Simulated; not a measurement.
Cell and atoms of molten In$_{24}$O$_{34}$: The frame is taken from the liquid, at a set temperature of 2500 K (mean kinetic temperature of the stretch 2474 K), run with the CHGNet potential and a short-range wall. O atoms were pushed apart under 1.9 Å during the dynamics, to hinder bonds among them. The volume is set by the preparation, not predicted. It is a model cell: composition and starting density were chosen by hand, and all elements were melted together. Formal charges leave 4 electrons over. The stretch lasted under a few ps.

```
In12O17
1.0
    9.27096     0.00000     0.00000
    0.00000     9.27096     0.00000
    0.00000     0.00000     9.27096
In O
24 34
Direct
  0.46597   0.24616   0.60158
  0.53316   0.79957   0.01845
  0.32936   0.64126   0.63514
  0.74111   0.49202   0.07730
  0.51692   0.94875   0.66504
  0.23252   0.61015   0.15882
  0.78363   0.27153   0.65812
  0.20019   0.07613   0.80707
  0.41145   0.95267   0.33638
  0.11510   0.23008   0.46692
  0.10078   0.94380   0.12882
  0.62914   0.13569   0.96518
  0.94374   0.53268   0.38508
  0.79914   0.11321   0.29325
  0.39354   0.43635   0.90280
  0.49334   0.57434   0.36322
  0.67385   0.64371   0.70394
  0.89013   0.94068   0.64221
  0.94713   0.75420   0.86985
  0.42392   0.24916   0.18384
  0.04297   0.45332   0.73321
  0.99957   0.23644   0.02655
  0.11053   0.87793   0.49498
  0.78837   0.81534   0.31185
  0.45258   0.36945   0.41417
  0.14044   0.46402   0.52557
  0.54207   0.35525   0.03226
  0.39452   0.19897   0.80351
  0.74235   0.56031   0.30658
  0.28860   0.38548   0.11338
  0.27736   0.01665   0.58040
  0.06580   0.69384   0.69937
  0.48198   0.63004   0.83572
  0.91274   0.26790   0.48619
  0.84416   0.94449   0.14072
  0.76151   0.26477   0.12867
  0.47636   0.75468   0.54378
  0.30228   0.81690   0.19701
  0.51829   0.47606   0.64081
  0.24635   0.48500   0.77503
  0.99908   0.11761   0.79730
  0.00862   0.73972   0.32947
  0.94597   0.01070   0.42467
  0.72277   0.85443   0.78630
  0.02095   0.36775   0.21697
  0.49432   0.03603   0.14508
  0.19349   0.83444   0.88992
  0.29113   0.59341   0.37805
  0.64276   0.14477   0.72884
  0.55623   0.77337   0.24551
  0.27822   0.12477   0.33341
  0.65514   0.00987   0.47670
  0.48215   0.95232   0.88546
  0.81495   0.49969   0.61301
  0.87068   0.36870   0.87495
  0.03108   0.62386   0.02053
  0.76238   0.63970   0.90779
  0.77033   0.77392   0.52341
```

Method: PBE, scalar-relativistic without spin-orbit coupling (plane waves to 420 eV, PAW). Sampling: one k-point at (1/4, 1/4, 1/4); Fermi-Dirac width 0.1 eV; no spin polarisation.

Question: What static pressure (without the ions' kinetic part) does the frame have on this sampling and cutoff?

Answer: 9.59 GPa

Question: What forces act on the atoms?

Answer: 
| atom | Fx | Fy | Fz |
|---|---|---|---|
| In1 | -0.50 | 2.63 | -1.66 |
| In2 | -0.37 | -1.70 | 0.27 |
| In3 | -3.09 | -2.67 | 1.69 |
| In4 | 1.39 | -0.45 | -0.30 |
| In5 | 1.05 | -1.11 | -0.02 |
| In6 | -3.19 | -1.17 | -0.41 |
| In7 | 2.76 | 4.11 | -0.08 |
| In8 | 4.11 | -2.93 | 0.60 |
| In9 | 1.95 | -1.71 | 0.98 |
| In10 | 3.22 | 0.64 | -2.07 |
| In11 | 0.88 | -0.79 | -1.03 |
| In12 | -0.64 | -0.37 | -0.25 |
| In13 | 1.51 | -2.42 | 1.71 |
| In14 | -0.82 | 2.47 | 0.86 |
| In15 | 1.26 | -1.18 | 0.82 |
| In16 | 5.14 | 0.94 | 0.32 |
| In17 | -0.62 | -0.83 | -1.83 |
| In18 | -3.80 | 0.10 | 0.94 |
| In19 | 1.34 | 0.81 | 2.02 |
| In20 | -0.05 | -1.56 | 4.37 |
| In21 | -2.82 | 1.30 | -0.27 |
| In22 | -0.38 | 1.16 | 1.05 |
| In23 | 2.17 | -3.14 | -1.25 |
| In24 | -1.24 | -2.12 | 0.36 |
| O25 | 0.31 | -3.75 | -2.04 |
| O26 | -1.47 | -1.90 | -0.36 |
| O27 | 2.78 | 0.34 | -0.92 |
| O28 | -1.82 | 0.65 | 0.92 |
| O29 | -1.62 | 0.00 | -2.00 |
| O30 | -2.74 | 3.16 | -1.92 |
| O31 | 0.28 | 0.02 | 1.04 |
| O32 | 0.36 | 0.20 | -2.71 |
| O33 | -0.21 | 2.47 | 2.32 |
| O34 | -2.49 | 0.21 | -0.98 |
| O35 | 0.07 | 0.39 | -0.85 |
| O36 | 0.69 | -2.26 | -0.02 |
| O37 | 1.30 | 2.27 | -0.91 |
| O38 | -2.00 | 1.32 | -1.13 |
| O39 | -0.08 | -0.96 | 0.07 |
| O40 | -1.27 | 0.28 | -0.86 |
| O41 | -3.20 | 0.32 | -1.08 |
| O42 | 1.25 | 0.50 | -0.26 |
| O43 | 0.99 | 0.14 | -0.08 |
| O44 | 1.22 | 2.23 | -0.37 |
| O45 | -0.28 | 0.02 | 0.91 |
| O46 | 1.42 | 1.80 | -0.47 |
| O47 | -1.02 | 3.09 | 0.87 |
| O48 | -2.90 | 1.19 | -0.17 |
| O49 | -0.93 | -1.35 | 1.72 |
| O50 | 1.24 | -0.34 | -0.42 |
| O51 | -1.39 | 1.15 | -0.65 |
| O52 | -1.19 | 1.64 | -1.45 |
| O53 | -0.27 | 1.67 | -0.80 |
| O54 | 1.60 | -1.28 | -0.25 |
| O55 | 0.88 | -0.72 | -0.02 |
| O56 | 1.24 | -0.93 | 2.05 |
| O57 | -0.97 | -1.19 | 3.11 |
| O58 | 0.94 | -0.37 | 0.88 |
(forces in eV/Å)
